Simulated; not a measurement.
Starting structure for H2 on the 1x1 (100) surface of rock-salt YN (cut with top plane N + Y), one in a 2x2 cell, started at the site 'top N'.

```xyz
34
Lattice="6.9382 0.0000 0.0000 0.0000 6.9382 0.0000 0.0000 0.0000 26.5000" Properties=species:S:1:pos:R:3 pbc="T T T"
N      0.0000     0.0000     9.6770
N      0.0000     3.4691     9.6770
N      3.4691     0.0000     9.6770
N      3.4691     3.4691     9.6770
Y      1.7346     1.7346     9.6348
Y      1.7346     5.2037     9.6348
Y      5.2037     1.7346     9.6348
Y      5.2037     5.2037     9.6348
N      1.7346     1.7346    11.9926
N      1.7346     5.2037    11.9926
N      5.2037     1.7346    11.9926
N      5.2037     5.2037    11.9926
Y      0.0000     0.0000    12.0200
Y      0.0000     3.4691    12.0200
Y      3.4691     0.0000    12.0200
Y      3.4691     3.4691    12.0200
N      0.0000     0.0000    14.5074
N      0.0000     3.4691    14.5074
N      3.4691     0.0000    14.5074
N      3.4691     3.4691    14.5074
Y      1.7346     1.7346    14.4800
Y      1.7346     5.2037    14.4800
Y      5.2037     1.7346    14.4800
Y      5.2037     5.2037    14.4800
N      1.7346     1.7346    16.8230
N      1.7346     5.2037    16.8230
N      5.2037     1.7346    16.8230
N      5.2037     5.2037    16.8230
Y      0.0000     0.0000    16.8652
Y      0.0000     3.4691    16.8652
Y      3.4691     0.0000    16.8652
Y      3.4691     3.4691    16.8652
H      1.3546     1.7346    19.4852
H      2.1146     1.7346    19.4852
```

All values below come from PBE with D3(BJ) dispersion (plane waves to 420 eV, PAW).

Slab: 34 atoms, 7.2 Å thick at the start under the adsorbate (thin: gaps and levels are the slab's own); k 3x3x1, smearing 0.01 eV, dipole-corrected; 16 atoms held, the rest relaxed; symmetry of the start imposed; no spin, no spin-orbit, no U. Held atoms (counted from 1): 1, 2, 3, 4, 5, 6, 7, 8, 9, 10, 11, 12, 13, 14, 15, 16.

Which atoms move most when this structure relaxes, how far, and what energy is gained?

the energy falls by 0.20 eV. At the end no host atom lies within bonding distance. In D3-corrected PBE this state lies 0.09 eV over the lowest of the starts that converged ('top Y'). Moves over a fifth of the largest (Å, atoms counted from 1):

| atom | Δx | Δy | Δz |
|---|---|---|---|
| H33 | 0.00 | 0.00 | 1.10 |
| H34 | 0.00 | 0.00 | 1.10 |

Path of the relaxation:

```csv
step,E − E_final (eV),largest force component (eV/Å)
1,0.203,0.366
2,0.095,0.198
4,0.019,0.052
5,0.007,0.078
6,0.006,0.162
7,0.001,0.008
9,0.000,0.014
10,0.000,0.008
```
